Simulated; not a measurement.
Data:

Host crystal: rock-salt TiC, a metal or without a clear band gap (PBE).

End structure of Al on the 1x1 (100) surface of rock-salt TiC (cut with top plane C + Ti), one in a 2x2 cell, started at the site 'bridge C-Ti (span 2.2 Å)':

```
CELL_PARAMETERS angstrom
      6.12783     0.00000     0.00000
      0.00000     6.12783     0.00000
      0.00000     0.00000    25.50000
ATOMIC_POSITIONS crystal
  C  0.00000 0.00000 0.37102
  C  0.00000 0.50000 0.37102
  C  0.50000 0.00000 0.37102
  C  0.50000 0.50000 0.37102
  Ti 0.25000 0.25000 0.37574
  Ti 0.25000 0.75000 0.37574
  Ti 0.75000 0.25000 0.37574
  Ti 0.75000 0.75000 0.37574
  C  0.25000 0.25000 0.45751
  C  0.25000 0.75000 0.45751
  C  0.75000 0.25000 0.45751
  C  0.75000 0.75000 0.45751
  Ti 0.00000 0.00000 0.45820
  Ti 0.00000 0.50000 0.45820
  Ti 0.50000 0.00000 0.45820
  Ti 0.50000 0.50000 0.45820
  C  0.00016 0.00016 0.54286
  C  0.00022 0.49969 0.54285
  C  0.49969 0.00022 0.54285
  C  0.49963 0.49963 0.54284
  Ti 0.25004 0.25004 0.54148
  Ti 0.25000 0.74991 0.54172
  Ti 0.74991 0.25000 0.54172
  Ti 0.74987 0.74987 0.54141
  C  0.24998 0.24998 0.63205
  C  0.24984 0.74990 0.62855
  C  0.74990 0.24984 0.62855
  C  0.74988 0.74988 0.62853
  Ti 0.99710 0.99710 0.62404
  Ti 0.99709 0.50249 0.62404
  Ti 0.50249 0.99709 0.62404
  Ti 0.50248 0.50248 0.62406
  Al 0.24741 0.24741 0.71086
```

Model: 33-atom slab, 6.6 Å thick at the start under the adsorbate (thin: gaps and levels are the slab's own), 5x5x1 mesh, Fermi-Dirac 0.1 eV, dipole correction, 16 atoms held, the rest relaxed; symmetry of the start imposed; no spin, no spin-orbit, no U, no dispersion correction. At the end it is bonded to C + 4 Ti. In PBE it is, or lies within 0.03 eV of, the lowest of the starts that converged.

A negative adsorption energy means that the adsorbate is more stable on the surface than in its reference.

Q: Predict the change of the work function from the program with PBE.

A: 0.16 eV

Q: What work function of the top face does PBE give?

A: 4.61 eV

Q: What adsorption energy against an atom of fcc Al does PBE give?

A: 0.82 eV

Q: Estimate the change of the step from the bottom to the top vacuum level, against the clean slab that PBE returns for this input.

A: 0.15 eV
